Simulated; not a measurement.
A stack in vacuum: BP-ML (1×1) on MoS2 (1×1), started at antiparallel, no shift (MoS2 trigonal-prismatic (1H); BP-ML is planar boron phosphide; facing B atop S, held by symmetry; BP-ML a predicted or substrate-bound sheet, here free; layers strained to one cell).

Methods: PBE+D3(BJ) (plane waves to 420 eV, PAW); PBE+D3(BJ) with spin-orbit coupling (plane waves to 420 eV, PAW); HSE06 (plane waves to 420 eV, PAW). Geometries and values that name no level are of the first. Values not marked SOC have no spin–orbit coupling; the runs are not spin-polarised; PBE gaps are too small against experiment. Its k-point mesh 12×12×1, Fermi–Dirac width 0.01 eV. HSE06 ran on meshes of its own (9×9×1); its edges and gaps are taken over the mesh and over extra points off it, mostly where PBE has its edges. A dipole correction is on.

### Question
Predict its spacing, binding, gap and band alignment.

### Answer
gap between facing atomic planes: 3.35 Å
step of the vacuum level across the stack (top less bottom): -0.15 eV
in-plane strain of BP-ML against the same sheet relaxed alone: -1.6 %
interaction energy of the frozen layers: -23.3 meV/Å²
interaction energy without the D3 term at this geometry: +4.9 meV/Å²
PBE gap over the mesh and listed points off it: 0.86 eV, direct
valence and conduction edges under the vacuum level of the lower face: 5.24 and 4.38 eV
HSE06 gap at the same geometry: 1.31 eV
PBE+SOC gap at the same geometry: 0.86 eV
valence and conduction offsets, upper less lower, from the shift of the potential inside the sheets: +0.70 and -0.24 eV
pair of offsets from the separate layers' vacuum levels: +0.90 and -0.05 eV
alignment: type I (straddling)
